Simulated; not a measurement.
We look at the formation energy of MgAlB14 (Imma) from the elements. Reaction: Mg (hcp) + Al (fcc) + 14 B (R-3m) → MgAlB14 (Imma). The sign is products less reactants. The value is per atom of the solid.

MgAlB14 (Imma), 32 atoms in the cell; this is a cell whose start was taken from, or built on, an entry of a structure database, and that this text hasn't matched to a measured one, k-point mesh 7×7×7 on the run's own vectors.
```
AlMgB14
1.0
    5.91009     0.00000     0.00000
    2.95504    -5.17738     4.05844
    2.95504    -5.17738    -4.05844
Mg Al B
2 2 28
Direct
  0.25000   0.40158   0.09842
  0.75000   0.59842   0.90158
  0.50000   0.00000   0.50000
  0.00000   0.00000   0.50000
  0.09707   0.22652   0.89902
  0.90293   0.77348   0.10098
  0.40293   0.60098   0.27348
  0.59707   0.39902   0.72652
  0.22260   0.77348   0.10098
  0.77740   0.22652   0.89902
  0.27740   0.39902   0.72652
  0.72260   0.60098   0.27348
  0.14888   0.23401   0.46824
  0.85112   0.76599   0.53176
  0.35112   0.03176   0.26599
  0.64888   0.96824   0.73401
  0.33423   0.37336   0.46563
  0.66577   0.62664   0.53437
  0.16577   0.03437   0.12664
  0.83423   0.96563   0.87336
  0.17323   0.62664   0.53437
  0.82677   0.37336   0.46563
  0.32677   0.96563   0.87336
  0.67323   0.03437   0.12664
  0.58714   0.24139   0.58433
  0.41286   0.75861   0.41567
  0.91286   0.91567   0.25861
  0.08714   0.08433   0.74139
  0.66678   0.36468   0.30177
  0.33322   0.63532   0.69823
  0.83322   0.19823   0.13532
  0.16678   0.80177   0.86468
```

Mg (hcp, P6₃/mmc), 2 atoms in the cell, k-point mesh 24×24×12 on the run's own vectors. Conventional cell: a = b = 3.1950 Å, c = 5.1963 Å, α = β = 90.00°, γ = 120.00°.

Al (fcc, Fm-3m), 1 atom in the cell, k-point mesh 26×26×26 on the run's own vectors. Conventional cell: a = 4.0410 Å, b = 4.0410 Å, c = 4.0410 Å, α = 90.00°, β = 90.00°, γ = 90.00°.

B (R-3m), 12 atoms in the cell, k-point mesh 8×8×8 on the run's own vectors. Conventional cell: a = 4.898 Å, b = 4.898 Å, c = 12.546 Å, α = 90.00°, β = 90.00°, γ = 120.00°.

Plane-wave PAW calculations with the program, its PAW set soft_1, cutoff 420 eV, 500 eV for r2SCAN. The structures are at rest with PBE; other levels are single points on them. Neutral cells; Fermi-Dirac smearing of at most 0.10 eV in the solids, energies taken to zero width. The lattices are those relaxed with PBE, so at other levels the solids can be strained, which adds to the spread. Larger cells are relaxed from a start prepared with the learned potential CHGNet, on a coarser mesh till forces fall under 0.03 eV/Å, which some starts already meet. A dispersion term (D3(BJ), or D4 for r2SCAN) was computed beside these levels and is taken off wherever the name lacks it. Space groups of crystals are read within 0.01 Å. No zero-point or thermal terms. The structures are the rest points that the relaxations reached, not proven lowest.

**Question.** What value does PBE give?

**Answer.** -0.09 eV/atom, for Mg (hcp) + Al (fcc) + 14 B (R-3m) → MgAlB14 (Imma).

**Question.** List the value at the remaining levels and say how far they part.

**Answer.** 
| Functional | value (eV/atom) | less PBE |
|---|---|---|
| r2SCAN | -0.10 | -0.01 |

The levels shown span only 0.01 eV/atom, too little to tell them apart.
